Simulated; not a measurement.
CsPbCl3, response to strain

Take CsPbCl$_{3}$ in the cubic perovskite structure (space group Pm-3m, No. 221; a = 5.521 Å) as the base. Axes: x, y, z lie along the cube axes.

Strains are applied to the cell and any free atomic positions relax; under biaxial strain the out-of-plane vector relaxes too.

Level of theory: LDA/PAW, without spin-orbit coupling.

Notes on the quantities. in-plane stress: mean in-plane stress (compression positive).

| variant | hole mass | band gap | in-plane stress | out-of-plane strain |
|---|---|---|---|---|
| base | 0.14 mₑ (at R) | 1.53 eV | – | – |
| biaxial strain −2.50 %, plane normal [111], relaxed out of plane | 0.13 mₑ along k, 0.14 mₑ across (at R) | 1.39 eV | +0.5 GPa | +3.89 % |
| biaxial strain −2.00 %, plane normal [111], relaxed out of plane | 0.13 mₑ along k, 0.14 mₑ across (at R) | ___ | +0.4 GPa | +3.10 % |
| biaxial strain −1.50 %, plane normal [111], relaxed out of plane | – | 1.44 eV | +0.3 GPa | ___ |
| biaxial strain −1.00 %, plane normal [111], relaxed out of plane | 0.14 mₑ (at R) | 1.47 eV | +0.2 GPa | +1.52 % |
| biaxial strain −0.50 %, plane normal [111], relaxed out of plane | 0.14 mₑ (at R) | 1.50 eV | ___ | ___ |

**Question.** Complete the table.

**Answer.** 
- biaxial strain −2.00 %, plane normal [111], relaxed out of plane, band gap: 1.41 eV
- biaxial strain −1.50 %, plane normal [111], relaxed out of plane, out-of-plane strain: +2.32 %
- biaxial strain −0.50 %, plane normal [111], relaxed out of plane, in-plane stress: +0.1 GPa
- biaxial strain −0.50 %, plane normal [111], relaxed out of plane, out-of-plane strain: +0.76 %

Spin-orbit coupling, missing from the scalar runs, can matter with Pb. Effective masses come from finite differences of ±0.01 Å⁻¹. Along k means along the line from Γ to the band edge. No phonon test of stability was made. Many cubic perovskites are stable only at high temperature; tilts and polar distortions were not tested. This is not the structure that CsPbCl3 has at room temperature and ambient pressure.
